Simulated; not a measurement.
MoSe2: response to strain

Base system: MoSe2 in the 2H-MoS2 type structure (space group P6_3/mmc, No. 194; a = 3.228 Å, c = 12.347 Å; layered, stacked along the Cartesian z axis). Axes: x lies along a and z along c of the hexagonal cell.

Strains are applied to the cell and any free atomic positions relax; under biaxial strain the out-of-plane vector relaxes too.

Level of theory: PBEsol-D3(BJ), no spin-orbit coupling.

Candidates:
(a) biaxial strain −2.23 %, plane normal [001]
(b) biaxial strain −1.00 %, plane normal [001]
(c) biaxial strain +2.14 %, plane normal [001]

For the base:

- Band gap = 0.54 eV

Order them by band gap, lowest first.

(c) biaxial strain +2.14 %, plane normal [001] (0.51 eV), (b) biaxial strain −1.00 %, plane normal [001] (0.56 eV), (a) biaxial strain −2.23 %, plane normal [001] (0.60 eV)

No symmetry-breaking start was tried, so stability is untested.
